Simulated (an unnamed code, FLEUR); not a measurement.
A FLEUR input for a self-consistent single point of LaAl2 (Fd-3m, 6 atoms in the cell) (DFT, PBEsol, all-electron FLAPW (FLEUR), scalar-relativistic valence):

Input of the input generator:

```
LaAl2
&input film=f /
-0.0000000000 3.9831760000 3.9831760000
3.9831760000 0.0000000000 3.9831760000
3.9831760000 3.9831760000 -0.0000000000
1.8897261246
1.0 1.0 1.0

6
57 0.0000000000 0.0000000000 0.0000000000
57 0.2500000000 0.2500000000 0.2500000000
13 0.6250000000 0.6250000000 0.6250000000
13 0.1250000000 0.6250000000 0.6250000000
13 0.6250000000 0.6250000000 0.1250000000
13 0.6250000000 0.1250000000 0.6250000000

&comp jspins=1 /
&exco xctyp='PBEs' /
&kpt div1=5 div2=5 div3=5 /
&end /
```

```xml
<?xml version="1.0" encoding="UTF-8" standalone="no"?>
<fleurInput fleurInputVersion="0.39">
   <comment>
      LaAl2                                                                                               
   </comment>
   <calculationSetup>
      <cutoffs Kmax="4.0" Gmax="16.0" GmaxXC="16.0" numbands="0"/>
      <scfLoop itmax="100" minDistance="0.00001" maxIterBroyd="15" imix="Anderson" alpha="0.05" precondParam="0.0" spinf="2.0"/>
      <coreElectrons ctail="T" frcor="F" kcrel="0" coretail_lmax="0"/>
      <xcFunctional name="PBEs" relativisticCorrections="F"/>
      <magnetism jspins="1"/>
      <soc l_soc="F" theta="0.0" phi="0.0" spav="F"/>
      <expertModes spex="0" secvar="F"/>
      <geometryOptimization l_f="T" forcealpha="1.0" forcemix="BFGS" epsdisp="0.00001" epsforce="0.00001"/>
      <ldaU l_linMix="F" mixParam="0.05" spinf="1.0"/>
   </calculationSetup>
   <cell>
      <bzIntegration valenceElectrons="34.0" mode="gauss" fermiSmearingEnergy="0.00999582">
         <kPointListSelection listName="default-1"/>
         <!-- k-points included here -->
         <xi:include xmlns:xi="http://www.w3.org/2001/XInclude" href="kpts.xml"> </xi:include>
      </bzIntegration>
      <!-- symmetry operations included here -->
      <xi:include xmlns:xi="http://www.w3.org/2001/XInclude" href="sym.xml"> </xi:include>
      <bulkLattice scale="1.0">
         <bravaisMatrix>
            <row-1>    0.0000000000000000     7.5271117460797292     7.5271117460797292</row-1>
            <row-2>    7.5271117460797292     0.0000000000000000     7.5271117460797292</row-2>
            <row-3>    7.5271117460797292     7.5271117460797292     0.0000000000000000</row-3>
         </bravaisMatrix>
      </bulkLattice>
   </cell>
   <atomSpecies>
      <species name="Lanthanum (La)" element="La" atomicNumber="57">
         <mtSphere radius="2.63" gridPoints="925" logIncrement="0.014"/>
         <atomicCutoffs lmax="10" lnonsphr="8"/>
         <electronConfig flipSpins="F">
            <coreConfig>(1s1/2) (2s1/2) (2p1/2) (2p3/2) (3s1/2) (3p1/2) (3p3/2) (4s1/2) (3d3/2) (3d5/2) (4p1/2) (4p3/2) (4d3/2) (4d5/2)</coreConfig>
            <valenceConfig>(5s1/2) (5p1/2) (5p3/2) (6s1/2) (5d3/2) (5d5/2)</valenceConfig>
            <stateOccupation state="(5d3/2)" spinUp="0.2" spinDown="0.2"/>
            <stateOccupation state="(5d5/2)" spinUp="0.3" spinDown="0.3"/>
         </electronConfig>
         <energyParameters s="6" p="6" d="5" f="4"/>
         <lo type="SCLO" l="0" n="5" eDeriv="0"/>
         <lo type="SCLO" l="1" n="5" eDeriv="0"/>
      </species>
      <species name="Aluminum (Al)" element="Al" atomicNumber="13">
         <mtSphere radius="2.49" gridPoints="877" logIncrement="0.013"/>
         <atomicCutoffs lmax="10" lnonsphr="8"/>
         <electronConfig flipSpins="F">
            <coreConfig>(1s1/2) (2s1/2) (2p1/2) (2p3/2)</coreConfig>
            <valenceConfig>(3s1/2) (3p1/2) (3p3/2)</valenceConfig>
            <stateOccupation state="(3p1/2)" spinUp="0.1666666666667" spinDown="0.1666666666667"/>
            <stateOccupation state="(3p3/2)" spinUp="0.3333333333333" spinDown="0.3333333333333"/>
         </electronConfig>
         <energyParameters s="3" p="3" d="3" f="4"/>
      </species>
   </atomSpecies>
   <atomGroups>
      <atomGroup species="Lanthanum (La)">
         <relPos label="                   1">-1.000/8.000 -1.000/8.000 -1.000/8.000</relPos>
         <relPos label="                   2">1.000/8.000 1.000/8.000 1.000/8.000</relPos>
         <force calculate="T" relaxXYZ="TTT"/>
      </atomGroup>
      <atomGroup species="Aluminum (Al)">
         <relPos label="                   3">1.000/2.000 1.000/2.000 1.000/2.000</relPos>
         <relPos label="                   4">.0000000000 1.000/2.000 1.000/2.000</relPos>
         <relPos label="                   5">1.000/2.000 1.000/2.000 .0000000000</relPos>
         <relPos label="                   6">1.000/2.000 .0000000000 1.000/2.000</relPos>
         <force calculate="T" relaxXYZ="TTT"/>
      </atomGroup>
   </atomGroups>
   <output dos="F" band="F" slice="F">
      <checks vchk="F" cdinf="F"/>
      <bandDOS minEnergy="-.5*Htr" maxEnergy="0.5*Htr" sigma="0.015" storeEVData="T"/>
      <vacuumDOS vacdos="F" integ="F" star="F" nstars="0" locx1="0.0" locy1="0.0" locx2="0.0" locy2="0.0" nstm="0" tworkf="0.0"/>
      <unfoldingBand unfoldBand="F" supercellX="1" supercellY="1" supercellZ="1"/>
      <plotting iplot="0" polar="F">
         <plot TwoD="T" vec1="  1.0  0.0  0.0" vec2="  0.0  1.0  0.0" vec3="  0.0  0.0  1.0" zero="  0.0  0.0  0.0" file="plot"/>
      </plotting>
      <chargeDensitySlicing numkpt="0" minEigenval="0.0" maxEigenval="0.0" nnne="0" pallst="F"/>
      <specialOutput eonly="F"/>
      <magneticCircularDichroism mcd="F" energyLo="-10.0" energyUp="0.0"/>
   </output>
  <!-- We include the file relax.xml here to enable relaxations (see documentation) -->
  <xi:include xmlns:xi="http://www.w3.org/2001/XInclude" href="relax.xml"> <xi:fallback/> </xi:include>
</fleurInput>
```

### Question
Write the same calculation as an input for the unnamed code.

### Answer
One input that does it (others would too):

Unnamed-code input:
```yaml
# LaAl2
crystal:
  lattice:
    - [0.000000, 3.983176, 3.983176]
    - [3.983176, 0.000000, 3.983176]
    - [3.983176, 3.983176, 0.000000]
  atoms:
    - { symbol: La, position: [0.000000, 0.000000, 0.000000] }
    - { symbol: La, position: [0.250000, 0.250000, 0.250000] }
    - { symbol: Al, position: [0.625000, 0.625000, 0.625000] }
    - { symbol: Al, position: [0.125000, 0.625000, 0.625000] }
    - { symbol: Al, position: [0.625000, 0.625000, 0.125000] }
    - { symbol: Al, position: [0.625000, 0.125000, 0.625000] }
kpoints:
  mp_grid: { grid: [5, 5, 5] }
hamiltonian:
  xc: pbesol
  pseudopotentials: { paw: { folder: ./paw }, kind: paw }
scf:
  occupations: { method: gaussian, width: 0.272 }
output:
  forces: true
  eigenvalues: true
  stress: true
```

Basis, cutoffs, solver keys and any potentials are the target program's own. This input uses DFT, PBEsol, plane waves, PAW files made with PBE.

The starting cell comes from a database of computed structures (which also holds hypothetical and non-ambient phases and stackings), without a prior relaxation at this level. For this run, on top of that: lattice scaled by 0.98.
